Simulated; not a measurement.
Start of a relaxation of hcp Mg (0 0 1) on alpha quartz (1 0 0) (film strained to the substrate, started from cuts of the bulks and a machine-learned relaxation; slabs Si14O32 and Mg24, which can lie off the formulas), prepared with a machine-learned potential:

```yaml
crystal:
  lattice:
    - [5.50951, 0.00000, 0.01898]
    - [5.50951, 10.04225, 0.05491]
    - [0.99781, 3.84868, 21.56963]
  atoms:
    - { symbol: Si, position: [0.12189, 0.53233, 0.07665] }
    - { symbol: Si, position: [0.61636, 0.02593, 0.07922] }
    - { symbol: O, position: [0.39205, 0.42643, 0.12228] }
    - { symbol: O, position: [0.85923, 0.90213, 0.12794] }
    - { symbol: O, position: [0.09652, 0.44522, 0.02615] }
    - { symbol: O, position: [0.50004, 0.96652, 0.03152] }
    - { symbol: O, position: [0.15595, 0.65453, 0.03157] }
    - { symbol: O, position: [0.73217, 0.12443, 0.03966] }
    - { symbol: O, position: [0.84883, 0.59078, 0.11882] }
    - { symbol: O, position: [0.35091, 0.11710, 0.11802] }
    - { symbol: Si, position: [0.41437, 0.19063, 0.28275] }
    - { symbol: Si, position: [0.91463, 0.69866, 0.28692] }
    - { symbol: Si, position: [0.58935, 0.37686, 0.18453] }
    - { symbol: Si, position: [0.08294, 0.87040, 0.18316] }
    - { symbol: Si, position: [0.17105, 0.12534, 0.17959] }
    - { symbol: Si, position: [0.67383, 0.62290, 0.18142] }
    - { symbol: O, position: [0.67415, 0.08211, 0.32947] }
    - { symbol: O, position: [0.16329, 0.58353, 0.33557] }
    - { symbol: O, position: [0.58281, 0.50710, 0.20615] }
    - { symbol: O, position: [0.06893, 0.01187, 0.19088] }
    - { symbol: O, position: [0.35908, 0.10381, 0.23960] }
    - { symbol: O, position: [0.85714, 0.62476, 0.23682] }
    - { symbol: O, position: [0.48459, 0.30196, 0.24060] }
    - { symbol: O, position: [0.00583, 0.80678, 0.24910] }
    - { symbol: O, position: [0.90270, 0.27546, 0.16809] }
    - { symbol: O, position: [0.39414, 0.76842, 0.16390] }
    - { symbol: O, position: [0.13552, 0.27281, 0.31922] }
    - { symbol: O, position: [0.63725, 0.77793, 0.32466] }
    - { symbol: Si, position: [0.68744, 0.87854, 0.49201] }
    - { symbol: Si, position: [0.22196, 0.35718, 0.49030] }
    - { symbol: Si, position: [0.87002, 0.04983, 0.38991] }
    - { symbol: Si, position: [0.39055, 0.54223, 0.39148] }
    - { symbol: Si, position: [0.46602, 0.79612, 0.38828] }
    - { symbol: Si, position: [0.96575, 0.29880, 0.38224] }
    - { symbol: O, position: [0.94909, 0.78695, 0.54281] }
    - { symbol: O, position: [0.46943, 0.22961, 0.53809] }
    - { symbol: O, position: [0.85988, 0.18802, 0.40247] }
    - { symbol: O, position: [0.37608, 0.67847, 0.40790] }
    - { symbol: O, position: [0.65324, 0.79023, 0.44545] }
    - { symbol: O, position: [0.16438, 0.28634, 0.43764] }
    - { symbol: O, position: [0.74967, 0.99432, 0.45112] }
    - { symbol: O, position: [0.33391, 0.46038, 0.45376] }
    - { symbol: O, position: [0.18740, 0.94274, 0.37703] }
    - { symbol: O, position: [0.69857, 0.45004, 0.36762] }
    - { symbol: O, position: [0.41349, 0.93826, 0.53564] }
    - { symbol: O, position: [0.95381, 0.43436, 0.52968] }
    - { symbol: Mg, position: [0.36240, 0.09106, 0.58631] }
    - { symbol: Mg, position: [0.67811, 0.24279, 0.60694] }
    - { symbol: Mg, position: [0.99489, 0.41419, 0.61838] }
    - { symbol: Mg, position: [0.38049, 0.54827, 0.62305] }
    - { symbol: Mg, position: [0.72493, 0.74453, 0.61189] }
    - { symbol: Mg, position: [0.12773, 0.87619, 0.58552] }
    - { symbol: Mg, position: [0.70368, 0.02220, 0.72172] }
    - { symbol: Mg, position: [0.03743, 0.18606, 0.72916] }
    - { symbol: Mg, position: [0.38420, 0.34402, 0.73488] }
    - { symbol: Mg, position: [0.71801, 0.52046, 0.73477] }
    - { symbol: Mg, position: [0.05179, 0.68612, 0.72935] }
    - { symbol: Mg, position: [0.36901, 0.86019, 0.72258] }
    - { symbol: Mg, position: [0.37496, 0.97452, 0.84342] }
    - { symbol: Mg, position: [0.72311, 0.13535, 0.85192] }
    - { symbol: Mg, position: [0.06116, 0.29825, 0.85342] }
    - { symbol: Mg, position: [0.39374, 0.46908, 0.84831] }
    - { symbol: Mg, position: [0.70158, 0.65097, 0.84477] }
    - { symbol: Mg, position: [0.04253, 0.81615, 0.83926] }
    - { symbol: Mg, position: [0.72592, 0.90270, 0.95837] }
    - { symbol: Mg, position: [0.09449, 0.07188, 0.99005] }
    - { symbol: Mg, position: [0.43411, 0.29006, 0.98320] }
    - { symbol: Mg, position: [0.79123, 0.43785, 0.96480] }
    - { symbol: Mg, position: [0.08066, 0.60101, 0.95282] }
    - { symbol: Mg, position: [0.36380, 0.74387, 0.96845] }
```

All values below come from PBE (plane waves to 420 eV, PAW). Spin–orbit coupling is left out; the runs are not spin-polarised. Its k-point mesh 6×3×1, Fermi–Dirac width 0.05 eV.

Held fixed: cell quantities a, b, gamma; free forces relaxed under 0.04 eV/Å.

**Question.** What does it relax into, and how much energy is released?

**Answer.** The energy falls by 1.470 eV, and the end has space group P1.

```yaml
crystal:
  lattice:
    - [5.50651, -0.00203, 0.18287]
    - [5.50327, 10.03803, 0.39564]
    - [1.63833, 4.22820, 21.32570]
  atoms:
    - { symbol: Si, position: [0.10082, 0.57080, 0.07405] }
    - { symbol: Si, position: [0.63437, 0.02309, 0.08070] }
    - { symbol: O, position: [0.41352, 0.48686, 0.10627] }
    - { symbol: O, position: [0.84390, 0.90543, 0.13764] }
    - { symbol: O, position: [0.05046, 0.48001, 0.03495] }
    - { symbol: O, position: [0.53262, 0.95787, 0.03666] }
    - { symbol: O, position: [0.09827, 0.69899, 0.01872] }
    - { symbol: O, position: [0.78590, 0.10466, 0.03533] }
    - { symbol: O, position: [0.87269, 0.62439, 0.12831] }
    - { symbol: O, position: [0.35206, 0.12866, 0.11274] }
    - { symbol: Si, position: [0.36578, 0.22096, 0.27185] }
    - { symbol: Si, position: [0.88344, 0.70501, 0.29870] }
    - { symbol: Si, position: [0.57691, 0.40123, 0.17347] }
    - { symbol: Si, position: [0.06919, 0.87501, 0.18971] }
    - { symbol: Si, position: [0.15525, 0.13638, 0.17460] }
    - { symbol: Si, position: [0.67157, 0.63396, 0.18898] }
    - { symbol: O, position: [0.65158, 0.12847, 0.31256] }
    - { symbol: O, position: [0.13087, 0.58134, 0.34540] }
    - { symbol: O, position: [0.62590, 0.49945, 0.20785] }
    - { symbol: O, position: [0.07156, 0.01486, 0.19178] }
    - { symbol: O, position: [0.31658, 0.12509, 0.23572] }
    - { symbol: O, position: [0.80408, 0.64110, 0.25000] }
    - { symbol: O, position: [0.39244, 0.34211, 0.21976] }
    - { symbol: O, position: [0.98860, 0.81238, 0.25926] }
    - { symbol: O, position: [0.87421, 0.28133, 0.15697] }
    - { symbol: O, position: [0.37444, 0.76842, 0.16911] }
    - { symbol: O, position: [0.09474, 0.29149, 0.31410] }
    - { symbol: O, position: [0.61665, 0.78428, 0.34049] }
    - { symbol: Si, position: [0.56735, 0.91561, 0.49173] }
    - { symbol: Si, position: [0.21647, 0.31981, 0.49400] }
    - { symbol: Si, position: [0.81046, 0.06142, 0.38075] }
    - { symbol: Si, position: [0.35124, 0.53430, 0.40189] }
    - { symbol: Si, position: [0.40005, 0.79800, 0.39869] }
    - { symbol: Si, position: [0.94232, 0.29600, 0.38209] }
    - { symbol: O, position: [0.83400, 0.83957, 0.53995] }
    - { symbol: O, position: [0.49004, 0.20228, 0.53644] }
    - { symbol: O, position: [0.86189, 0.17285, 0.40381] }
    - { symbol: O, position: [0.34924, 0.66505, 0.41940] }
    - { symbol: O, position: [0.51733, 0.80883, 0.46168] }
    - { symbol: O, position: [0.15681, 0.27906, 0.43280] }
    - { symbol: O, position: [0.61614, 0.01744, 0.43121] }
    - { symbol: O, position: [0.26932, 0.45387, 0.46640] }
    - { symbol: O, position: [0.10890, 0.93190, 0.37383] }
    - { symbol: O, position: [0.65893, 0.43994, 0.37732] }
    - { symbol: O, position: [0.29670, 0.99017, 0.53508] }
    - { symbol: O, position: [0.95402, 0.34983, 0.54251] }
    - { symbol: Mg, position: [0.39693, 0.06386, 0.60232] }
    - { symbol: Mg, position: [0.71473, 0.25826, 0.57814] }
    - { symbol: Mg, position: [0.03142, 0.40245, 0.61970] }
    - { symbol: Mg, position: [0.40957, 0.56960, 0.60018] }
    - { symbol: Mg, position: [0.76897, 0.71257, 0.61807] }
    - { symbol: Mg, position: [0.07790, 0.89411, 0.57756] }
    - { symbol: Mg, position: [0.87655, 0.01928, 0.70171] }
    - { symbol: Mg, position: [0.20215, 0.16605, 0.73957] }
    - { symbol: Mg, position: [0.53915, 0.33541, 0.70903] }
    - { symbol: Mg, position: [0.86449, 0.49490, 0.74273] }
    - { symbol: Mg, position: [0.20659, 0.69471, 0.71174] }
    - { symbol: Mg, position: [0.54485, 0.84180, 0.73778] }
    - { symbol: Mg, position: [0.34529, 0.95216, 0.86462] }
    - { symbol: Mg, position: [0.70320, 0.11892, 0.83496] }
    - { symbol: Mg, position: [0.05122, 0.27625, 0.87243] }
    - { symbol: Mg, position: [0.37275, 0.45241, 0.82833] }
    - { symbol: Mg, position: [0.68420, 0.61007, 0.86104] }
    - { symbol: Mg, position: [0.02105, 0.80047, 0.83243] }
    - { symbol: Mg, position: [0.77697, 0.87173, 0.96780] }
    - { symbol: Mg, position: [0.16078, 0.05244, 0.99518] }
    - { symbol: Mg, position: [0.56297, 0.24134, 0.95592] }
    - { symbol: Mg, position: [0.86593, 0.40383, 0.99452] }
    - { symbol: Mg, position: [0.17602, 0.55794, 0.94710] }
    - { symbol: Mg, position: [0.41293, 0.72679, 0.97295] }
```
